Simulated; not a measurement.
**Pressure series in KBr**

Start from KBr in the rock salt structure (space group Fm-3m, No. 225; a = 6.608 Å).

Cell and atoms are relaxed at each pressure.

All numbers come from plane-wave PAW DFT at the r2SCAN level (unnamed code 500 eV), no spin-orbit coupling.

Notes on the quantities. enthalpy: H = E + PV relative to the base's energy.

```csv
case,band gap,shortest interatomic distance,enthalpy
base,5.07 eV,3.304 Å,–
pressure −2 GPa,4.55 eV,3.544 Å,-0.49 eV/atom
pressure −1 GPa,4.86 eV,3.388 Å,-0.23 eV/atom
pressure 0.3 GPa,5.12 eV,3.284 Å,+0.07 eV/atom
pressure 0.7 GPa,5.18 eV,3.261 Å,+0.15 eV/atom
pressure 1.5 GPa,5.30 eV,3.220 Å,+0.32 eV/atom
pressure 3 GPa,5.49 eV,3.159 Å,+0.63 eV/atom
pressure 5 GPa,5.70 eV,3.097 Å,+1.01 eV/atom
pressure 7.5 GPa,5.91 eV,3.038 Å,+1.46 eV/atom
pressure 10 GPa,5.79 eV,2.990 Å,+1.89 eV/atom
```

Load acts through the strain it causes; cell and atoms are relaxed under it. Stability against distortions was not tested. No other phases were tried under pressure.
